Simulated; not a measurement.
The reference is TiC in the rock salt structure (space group Fm-3m, No. 225; a = 4.333 Å; relaxed with 0.1 eV smearing). Axes: x, y, z lie along the cube axes.

Level of theory: PBE, no spin-orbit coupling, earlier PAW set.

For the base:

Shortest interatomic distance: 2.166 Å

Modification: the symmetric strain tensor [0.0003 0.0070 -0.0005; 0.0070 0.0125 0.0154; -0.0005 0.0154 -0.0182], atoms relaxed at fixed cell.

**Question.** Estimate the effect on the stress and shortest interatomic distance.

**Answer.** The stress (xx, yy, zz, yz, xz, xy; compression positive) comes out as (0.7, -3.7, 8.6, -5.2, 0.0, -2.4) GPa; the shortest interatomic distance falls by 0.039 Å (2.166 Å → 2.127 Å).

Stability against distortions was not tested. The final runs are not spin-polarised.
